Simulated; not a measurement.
```xyz
24
Lattice="3.4130 3.3830 -0.0118 -3.6561 3.6224 -0.0173 0.0052 -0.0384 11.4361" Properties=species:S:1:pos:R:3 pbc="T T T"
Ti     1.7395     1.7102     3.3614
Hf     1.7063     1.6385     8.9360
Hf    -1.8392     1.8297     2.5664
Hf    -1.8275     1.7660     8.0451
Hf     0.0005     0.0029     0.4833
Ti    -0.0381    -0.1308     6.0722
Hf    -0.1233     3.4993    -0.4240
Ti    -0.2248     3.4092     5.2634
O     -2.2691     3.8490     2.1786
O     -2.3161     3.7233     7.6709
O      2.0101     3.1576     2.1925
O      2.0777     3.1784     7.6654
O     -2.0995     3.7959     4.9610
O     -2.1116     3.8934    10.6279
O      1.8803     3.0655     4.9681
O      1.8699     3.0230    10.6404
O     -0.4843     1.9674     0.8725
O     -0.4032     1.9289     6.3871
O      0.2289     5.0378     0.8597
O      0.1362     4.9864     6.3779
O     -0.1683     2.1274     3.7119
O     -0.2808     2.0782     9.3389
O     -0.0848     4.8433     3.6865
O      0.0425     4.8293     9.3296
```

The numbers are results of PBE (plane waves to 420 eV, PAW), not measurements. Scalar-relativistic, without spin–orbit coupling; the runs are not spin-polarised; PBE gaps are too small against experiment. Its k-point mesh 5×5×2, Fermi–Dirac width 0.01 eV.

Problem. Give the composition and order of this alloy cell, and its volume, bond lengths and gap.

Solution. A 24-atom cell of (Hf,Ti)O2 started in the tetragonal zirconia type structure, site fractions Hf 0.625, Ti 0.375, short-range order +0.11 among the nearest mixed sites of the first mixed sublattice (0 is random, a negative value favours unlike neighbours), space group P1 at the end. It did not stay in that structure: the relaxed cations have six oxygen neighbours on average, where tetragonal zirconia has eight.
```
Item                                                                                            Result
--------------------------------------------------------  --------------------------------------------
volume per atom                                                                               11.78 Å³
Hf–O bonds (within 1.22 times the sum of covalent radii)  2.102 Å on average, from 2.014 to 2.232 (30)
O–Ti bonds (within 1.22 times the sum of covalent radii)  2.012 Å on average, from 1.861 to 2.238 (18)
PBE gap over the mesh and listed points off it                                                 2.74 eV
```
